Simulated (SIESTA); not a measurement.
SIESTA 5.4.2, DFT, PBE, numerical atomic orbitals DZP, PseudoDojo PBE standard norm-conserving (rewritten from UPF to PSML): diamond-structure Ge with 2 Si on Ge sites, atoms displaced (Ge14Si2), unrelaxed at the host's lattice constant, 16 atoms. Basis and mesh were picked for this test and aren't claimed converged.

```json
{
  "cell": "8.00, 8.00, 8.00 Å; 60, 60, 60°",
  "distance_to_the_nearest_atom": "2.35 to 2.43 Å",
  "task": "scf",
  "k mesh": "6×6×6",
  "PAO.BasisSize": "DZP",
  "PAO.EnergyShift": "0.01 Ry",
  "MeshCutoff": "300 Ry",
  "ElectronicTemperature": "300 K",
  "MaxSCFIterations": "200",
  "SCF.Mixer.Method": "Pulay",
  "SCF.Mixer.Weight": "0.25",
  "SCF.Mixer.History": "6",
  "SCF.DM.Tolerance": "0.0001",
  "SolutionMethod": "diagon (default)",
  "Diag.Algorithm": "Divide-and-Conquer (default)",
  "SCF.Mix": "Hamiltonian (default)",
  "SCF.H.Tolerance": "0.001 eV (default)",
  "SCF.Mixer.Variant": "stable (default)",
  "k-points": "132",
  "basis_orbitals": "278",
  "electrons": "204",
  "real_space_mesh": "72×72×72"
}
```

Machine A. Hardware: Intel Xeon 6 (Granite Rapids), 96 cores on 1 socket, 2 hardware threads a core, 3 L3 cache groups, 3 NUMA nodes.

Machine B. It runs on a single node (AMD EPYC (Zen 5), 96 cores on 1 socket, no SMT, 12 L3 cache groups; 94 cores' worth of CPU time may be used).

Each time is the median wall time of two to five repeats, run one at a time on the otherwise empty machine; start-up is included. Unless noted, each process is bound to its own block of adjacent cores. The build: conda-forge: Open MPI, OpenBLAS, ScaLAPACK, ELSI, no OpenMP; another build can shift the numbers. Scratch files lie in a memory file system.

On machine A:

| run | wall time on A |
|---|---|
| 48 ranks, Diag.ParallelOverK = true | 5.6 s |
| 16 ranks, Diag.ParallelOverK = false | 34 s |
| 16 ranks, Diag.ParallelOverK = true | 9.1 s |
| 48 ranks, Diag.ParallelOverK = false | 44 s |

Q: Predict the times on machine B.

A: 
```tsv
run	A	B	B over A
48 ranks, Diag.ParallelOverK = true	5.6 s	5.2 s	0.93
16 ranks, Diag.ParallelOverK = false	34 s	26 s	0.76
16 ranks, Diag.ParallelOverK = true	9.1 s	7.2 s	0.80
48 ranks, Diag.ParallelOverK = false	44 s	43 s	0.97
```

B takes 0.76 to 0.97 times the time of A. The shortest run is 48 ranks, Diag.ParallelOverK = true on both.
